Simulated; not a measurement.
Convergence study of the plane-wave cutoff for In2Se3 (P1, 5 atoms in the cell)

```
CELL_PARAMETERS angstrom
      3.96348     0.00000     0.00000
      1.98014     3.43370     0.00000
      0.01639     0.02825     9.83448
ATOMIC_POSITIONS crystal
  In 0.33315 0.33413 0.81545
  In 0.66685 0.66583 0.18963
  Se 0.00000 0.00000 0.00000
  Se 0.33344 0.33118 0.32365
  Se 0.66656 0.66882 0.67635
```

Method of the run: PBEsol, default PAW files made with PBE (plane waves).

Base settings: basis.ecutwfc = 420 eV; kpoints.mp_grid.grid = 5 5 1; hamiltonian.xc = pbesol; hamiltonian.pseudopotentials = {kind: paw} (the program's default PAW files); scf.occupations.method = gaussian; scf.occupations.width = 0.2 eV.

The second cell is the first with its lattice scaled by 0.98.

The mesh stays at the base's, so the ladder's end is converged at best in this setting alone.

The first pressure column holds the program's estimate of the finite-basis (Pulay) stress, which hides part of the cutoff error; the other is without it.

Only quantities that move along the ladder and can be compared are tabulated.

The count of work is k-points × plane waves × bands × iterations; it is no time. 

The starting cell comes from a database of computed structures (which also holds hypothetical and non-ambient phases and stackings), without a prior relaxation at this level. Its lattice was rescaled by up to half a per cent. One atom was moved a little off its site on purpose. A gap is left out here, as mesh or smearing make it unsure.

Steps (basis.ecutwfc): 145 eV; 170 eV; 190 eV; 210 eV; 230 eV; 250 eV; 295 eV; 335 eV; 380 eV; 420 eV; 460 eV; 505 eV; 565 eV; 630 eV; 735 eV; 840 eV; 1010 eV.

Question: What is the coarsest basis.ecutwfc that holds the pressure without the Pulay estimate within 0.1 GPa of the last step, with all finer ones?

Answer: 380 eV, at 0.23 of the last step's count of work; the step before is off by 0.36 GPa.

Question: What is the coarsest basis.ecutwfc that holds the energy of the compressed cell less the first within 0.5 meV/atom of the last step, with all finer ones?

Answer: 295 eV, at 0.16 of the last step's count of work; the step before is off by 21 meV/atom.

Question: What is the coarsest basis.ecutwfc that holds the forces within 0.005 eV/Å of the last step, with all finer ones?

Answer: 335 eV, at 0.19 of the last step's count of work; the step before is off by 0.011 eV/Å.

```csv
basis.ecutwfc,free energy less the last step's (meV/atom),energy of the compressed cell less the first (meV/atom),pressure (GPa),pressure without the Pulay estimate (GPa),largest difference of a force vector from the last step's (eV/Å),count of work / last
145 eV,36812.93,206.59,2.26,-747.03,5.235,0.088
170 eV,15079.97,154.89,-2.31,-371.08,1.724,0.094
190 eV,7402.84,-147.69,-0.59,-210.16,0.320,0.11
210 eV,3411.69,-34.16,0.68,-113.31,0.277,0.13
230 eV,1490.22,31.27,-0.29,-58.59,0.134,0.13
250 eV,602.60,35.83,-0.12,-28.32,0.040,0.14
295 eV,60.36,15.15,-0.32,-4.42,0.011,0.16
335 eV,5.58,15.52,-0.38,-0.77,0.004,0.19
380 eV,1.84,15.30,-0.40,-0.42,0.002,0.23
420 eV,1.19,15.22,-0.40,-0.43,0.001,0.27
460 eV,0.60,15.19,-0.41,-0.43,0.000,0.30
505 eV,0.33,15.16,-0.41,-0.41,0.000,0.36
565 eV,0.21,15.16,-0.41,-0.41,0.000,0.42
630 eV,0.10,15.15,-0.41,-0.41,0.000,0.49
735 eV,0.04,15.15,-0.41,-0.41,0.000,0.62
840 eV,0.02,15.15,-0.41,-0.41,0.000,0.75
1010 eV,0.00,15.15,-0.41,-0.41,0.000,1.0
```

The energy difference between the two cells stays within 1 meV/atom of the last step's from 295 eV on, the total only from 460 eV on: much of the error is common to both cells and cancels.

At the lowest cutoff the pressure without the Pulay estimate lies 747 GPa under the last step's, the usual sign of Pulay stress in an incomplete plane-wave basis.

Keys are those of the program.
